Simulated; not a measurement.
PbSe: pressure series

Start from PbSe in the rock salt structure (space group Fm-3m, No. 225; a = 6.178 Å).

Cell and atoms are relaxed at each pressure.

Level of theory: r2SCAN, no SOC.

```csv
change,band gap,electron mass,shortest interatomic distance
base,0.67 eV,"0.19 mₑ along k, 0.14 mₑ across (at L)",3.089 Å
pressure −2 GPa,0.79 eV,"0.22 mₑ along k, 0.14 mₑ across (at L)",3.133 Å
pressure −1 GPa,0.73 eV,"0.21 mₑ along k, 0.14 mₑ across (at L)",3.110 Å
pressure 0.9 GPa,0.61 eV,"0.18 mₑ along k, 0.14 mₑ across (at L)",3.072 Å
pressure 2.1 GPa,0.54 eV,"0.16 mₑ along k, 0.13 mₑ across (at L)",3.050 Å
pressure 4.5 GPa,0.40 eV,"0.12 mₑ along k, 0.13 mₑ across (at L)",3.013 Å
pressure 9 GPa,0.15 eV,"0.054 mₑ along k, 0.13 mₑ across (at L)",2.956 Å
```

Spin-orbit coupling, left out here, strongly narrows the gap of PbSe at L, so these gaps are too wide. Load acts through the strain it causes; cell and atoms are relaxed under it. Effective masses come from finite differences of ±0.01 Å⁻¹. Along k means along the line from Γ to the band edge. Stability against distortions was not tested. Competing high-pressure phases were not computed. With spin-orbit coupling, the gap would close at a lower pressure than this series suggests, and the band edges at the highest pressures can already be inverted.
